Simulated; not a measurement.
# SiO2, response to strain

The reference is SiO2 (space group P3_221, No. 154; a = 4.949 Å, c = 5.441 Å). Axes: x lies along a and z along c of the hexagonal cell.

Strains are applied to the cell and any free atomic positions relax.

All numbers come from PBEsol (plane waves to 420 eV, PAW, scalar-relativistic without spin-orbit coupling).

Notes on the quantities. pressure: mean of the normal stresses, compression positive.

```json
[
 {"case": "base", "band gap": "5.72 eV", "pressure": "0.01 GPa", "smallest direct gap": "6.03 eV", "largest internal atomic displacement": "–", "volume per atom": "12.82 Å³"},
 {"case": "uniaxial strain ε_zz = +0.75 %", "band gap": "…", "pressure": "…", "smallest direct gap": "…", "largest internal atomic displacement": "…", "volume per atom": "12.92 Å³"},
 {"case": "uniaxial strain ε_zz = +1.50 %", "band gap": "5.69 eV", "pressure": "-0.51 GPa", "smallest direct gap": "6.00 eV", "largest internal atomic displacement": "0.035 Å", "volume per atom": "13.02 Å³"},
 {"case": "uniaxial strain ε_zz = +2.25 %", "band gap": "5.67 eV", "pressure": "-0.75 GPa", "smallest direct gap": "5.98 eV", "largest internal atomic displacement": "0.055 Å", "volume per atom": "13.11 Å³"},
 {"case": "uniaxial strain ε_zz = +3.00 %", "band gap": "5.65 eV", "pressure": "-0.96 GPa", "smallest direct gap": "5.97 eV", "largest internal atomic displacement": "0.076 Å", "volume per atom": "13.21 Å³"}
]
```

Task: Some entries are withheld; estimate them.

Result: 
- uniaxial strain ε_zz = +0.75 %, band gap: 5.70 eV
- uniaxial strain ε_zz = +0.75 %, pressure: -0.25 GPa
- uniaxial strain ε_zz = +0.75 %, smallest direct gap: 6.02 eV
- uniaxial strain ε_zz = +0.75 %, largest internal atomic displacement: 0.017 Å

No phonon test of stability was made.

The program is a code for electronic structure.
